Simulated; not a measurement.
Time series of an NVE run of composition Si15As, cell Si60As4, brought to this temperature after a much hotter stage [in the run: it was liquid; density 2.50 g/cm³]. Method: PBE (plane waves, PAW). Free energies are counted from the first row's. On the run's last frame a denser k-mesh than the run's single k-point moved the forces by 0.094 eV/Å rms, the static pressure by 0.00 GPa and the free energy by 0 meV/atom; this tests the k-mesh alone, and on one frame only.

```tsv
t (fs)	F − F0 (eV)	E_kin (eV)	P (GPa)
0.0	0.000	18.655	-0.58
136.0	-0.571	19.229	-1.83
272.0	0.987	17.671	-0.16
408.0	-0.570	19.223	-0.35
544.0	2.634	16.022	-0.04
680.0	-0.181	18.839	-0.98
816.0	-0.853	19.509	-1.12
952.0	-1.598	20.249	-0.67
1088.0	2.362	16.298	-0.20
1224.0	-1.099	19.753	-0.04
1360.0	0.764	17.890	0.22
1496.0	-2.494	21.150	-1.56
1632.0	-0.219	18.872	-0.19
1768.0	0.269	18.389	-0.95
1904.0	0.660	17.999	0.40
2040.0	0.051	18.605	-0.49
2176.0	-0.300	18.956	-0.28
2312.0	0.698	17.956	-1.01
2448.0	0.912	17.746	-0.12
2584.0	0.397	18.256	0.57
2720.0	-1.954	20.602	-0.94
2856.0	1.503	17.157	-0.68
2992.0	2.162	16.504	0.33
3128.0	-0.402	19.058	1.29
3264.0	-0.656	19.308	-1.62
3400.0	-0.467	19.119	-0.84
3536.0	0.912	17.743	1.03
3672.0	1.328	17.327	-0.17
3808.0	-0.143	18.796	0.01
3944.0	2.211	16.445	-0.18
4080.0	-0.242	18.896	0.35
4216.0	1.177	17.482	0.18
4352.0	0.151	18.502	0.43
4488.0	1.247	17.411	-0.15
4624.0	0.385	18.275	0.09
4760.0	3.187	15.473	0.52
4896.0	-0.861	19.513	-2.20
5032.0	0.675	17.982	0.38
5168.0	-1.291	19.947	-2.02
5304.0	0.175	18.485	-2.12
5440.0	1.100	17.558	-0.27
5576.0	-0.814	19.468	-0.17
5712.0	-1.010	19.669	0.01
5848.0	1.388	17.269	0.98
5984.0	1.727	16.935	-1.93
6120.0	1.766	16.895	-1.15
6256.0	-1.085	19.737	-0.40
6392.0	1.420	17.243	0.31
6528.0	0.190	18.464	0.17
6664.0	1.778	16.880	1.93
6800.0	1.696	16.964	-0.31
```

Q: Estimate the mean temperature and pressure of the run and judge its energy conservation.

A: With 3N − 3 = 189 degrees of freedom, T = 2⟨E_kin⟩/((3N − 3)k_B) = 2232 ± 5 K over all steps; mean pressure -0.25 ± 0.08 GPa; F + E_kin drifts by 0.00 meV/atom per ps, negligible against the mean kinetic energy.
